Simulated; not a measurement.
# Lattice parameter a of TaSe2 (P6₃/mmc, No. 194) at several levels of theory

No measured value is used here.

```
level (code)          value (Å)
-------------------  ----------
LDA         (withheld)
PBE              3.471
PBEsol      (withheld)
PBE-D3(BJ)       3.425
PBE-D4           3.435
rVV10            3.499
```

Task: Complete the blanks.

Result: 
- LDA, value (Å): 3.393
- PBEsol, value (Å): 3.417

Density-functional levels without +SOC have no spin–orbit coupling. K meshes differ between the levels. The program's density-functional and Hartree–Fock values are scalar-relativistic unless marked +SOC, with PAW data made under PBE.
